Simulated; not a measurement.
Consider KNbO3 in the cubic perovskite structure (space group Pm-3m, No. 221; a = 4.0264 Å). Axes: x, y, z lie along the cube axes.

Method: PBE (PAW; 420 eV plane waves; without spin-orbit coupling).

A first run, uniaxial strain ε_zz = −0.45 %, gives secant values C11 ≈ 390 GPa and C12 ≈ 74 GPa from its stress. A second run applies isotropic strain +1.32 %.

**Question.** What does linear elasticity predict for the bulk modulus −ΔP/(ΔV/V₀) in the second run, and what does the run give?

**Answer.** Linear elasticity: (C11 + 2 C12)/3 = 180 GPa. The run gives 160 GPa; any difference comes from nonlinear terms at these strains and numerical noise.

Stability against distortions was not tested. Many cubic perovskites are stable only at high temperature; tilts and polar distortions were not tested. This is not the structure that KNbO3 has at room temperature and ambient pressure.
